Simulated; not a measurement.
zinc blende AlP, (001) cell, strained to Si -2.0% (held in plane at the lattice of Si strained by -2 %): strain -2.65 and -2.65 % in plane, +2.49 % along the normal after relaxing.

```xyz
4
Lattice="3.7917 0.0000 0.0000 0.0000 3.7917 0.0000 0.0000 0.0000 5.6454" Properties=species:S:1:pos:R:3 pbc="T T T"
Al     0.0000     0.0000     0.0000
P      1.8958     0.0000     1.4114
Al     1.8958     1.8958     2.8227
P      0.0000     1.8958     4.2341
```

Levels used, each named beside its values: PBE (plane waves to 420 eV, PAW); PBE with spin-orbit coupling (plane waves to 420 eV, PAW); HSE06 (plane waves to 420 eV, PAW); HSE06 with spin-orbit coupling (plane waves to 420 eV, PAW). Geometries and values that name no level are of the first. Values not marked SOC have no spin–orbit coupling; PBE gaps are too small against experiment. Its k-point mesh 8×8×6, Fermi–Dirac width 0.01 eV. HSE06 ran on meshes of its own (5×5×4, 5×5×3); its edges and gaps are taken over the mesh and over extra points off it, mostly where PBE has its edges.

All levels ran on one geometry.

| level | mesh | gap (eV) | valence edge over the mean potential (eV) | conduction edge (eV) |
|---|---|---|---|---|
| PBE | 8×8×6 | 1.40 | 2.97 | 4.37 |
| HSE06 | 5×5×4 | … | … | … |
| PBE+SOC | 8×8×6 | 1.38 | 2.99 | 4.37 |
| HSE06+SOC | 5×5×3 | … | … | … |

Question: Some entries are withheld; supply them.

Answer: 
- HSE06, gap (eV): 2.08
- HSE06, valence edge over the mean potential (eV): 2.49
- HSE06, conduction edge (eV): 4.58
- HSE06+SOC, gap (eV): 2.06
- HSE06+SOC, valence edge over the mean potential (eV): 2.52
- HSE06+SOC, conduction edge (eV): 4.58
